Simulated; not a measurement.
The starting structures come from a database of crystals and need not be the phases stable at ambient conditions.

 Where the default PAW files enter, the runs use the earlier of the program's two default sets.

Here is the system:

```yaml
crystal:
  lattice:
    - [3.37770, 0.00000, 0.00000]
    - [0.00000, 4.42562, 0.00000]
    - [0.00000, 0.00000, 5.39653]
  atoms:
    - { symbol: Fe, position: [0.50000, 0.50000, 0.50000] }
    - { symbol: Fe, position: [0.00000, 0.00000, 0.00000] }
    - { symbol: S, position: [0.50000, 0.70041, 0.87818] }
    - { symbol: S, position: [0.50000, 0.29959, 0.12182] }
    - { symbol: S, position: [0.00000, 0.20041, 0.62182] }
    - { symbol: S, position: [0.00000, 0.79959, 0.37818] }
```

Space group of this cell: Pnnm. The cell is taken as given; by PBEsol its mean pressure is -5.9 GPa.

All values below come from PBEsol (plane waves, PAW).

The current runs along the normal of the first two printed vectors; no spin-orbit coupling. Scaled by the factor s: all lengths (ions clamped). Meshes 10×8×6 and 10×8 across the current in all rows.

| s | mean pressure (GPa) | band gap (eV) |
|---|---|---|
| 0.98 | 4.5 | 0.95 |
| 1.00 | -5.9 | 0.82 |
| 1.02 | -13.4 | ? |

Take the slope of the band gap against ln s from the two given rows, extrapolate to s = 1.02, and say what the run there gives.

Slope = (0.95 − 0.82) / ln 0.98 = -6.43 eV. The line gives 0.82 + (-6.43) × ln 1.02 = 0.69 eV. The run gives 0.68 eV, which agrees with the line within the rounding of the printed gaps.
